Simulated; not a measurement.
This concerns the energy of the reaction as written. Reaction: 2 cell B → cell A. The sign is products less reactants.

Cell A: a sheet of composition Cr2, 2 atoms, hexagonal cell of 3.55 Å (10.9 Å²), symmetry P6/mmm, 0.0 Å thick under 16 Å of vacuum, in-plane vectors relaxed; planes from bottom to top: Cr2, all atoms in one plane; a model cell; spin state with PBE: no moments, k-point mesh 18×18×1.
```yaml
crystal:
  lattice:
    - [3.55287, 0.00000, 0.00000]
    - [-1.77644, 3.07688, 0.00000]
    - [0.00000, 0.00000, 16.00000]
  atoms:
    - { symbol: Cr, position: [0.33333, 0.66667, 0.50000] }
    - { symbol: Cr, position: [0.66667, 0.33333, 0.50000] }
```

Cell B: a sheet of composition Cr, 1 atom, hexagonal cell of 2.34 Å (4.7 Å²), symmetry P6/mmm, 0.0 Å thick under 16 Å of vacuum, in-plane vectors relaxed; planes from bottom to top: Cr; a model cell; spin state with PBE: no moments, k-point mesh 30×30×1.
```
CELL_PARAMETERS angstrom
      2.34027     0.00000     0.00000
     -1.17013     2.02673     0.00000
      0.00000     0.00000    16.00000
ATOMIC_POSITIONS crystal
  Cr 0.00000 0.00000 0.50000
```

Plane-wave PAW calculations with the program, its PAW set soft_1, cutoff 420 eV. The structures are at rest with PBE. Neutral cells; Fermi-Dirac smearing of at most 0.10 eV in the solids, energies taken to zero width. A dispersion term (D3(BJ), or D4 for r2SCAN) was computed beside these levels and is taken off wherever the name lacks it. Both sheets were started with parallel moments, which vanished; antiferromagnetic orders, which may lie lower in chromium, weren't tried, so the value holds for the non-magnetic sheets. Nuclei at rest; no vibrational terms. The cells' k-point meshes differ in density, so the last digit is unsettled. Cell A has symmetry P6/mmm and got no random move, so less symmetric positions, which may lie lower, weren't tried. Cell B has a single atom, so moving it only shifts the whole sheet; larger cells, in which the sheet could distort, weren't tried.

Problem. Predict the value from PBE.

Solution. 1.53 eV, for 2 cell B → cell A.
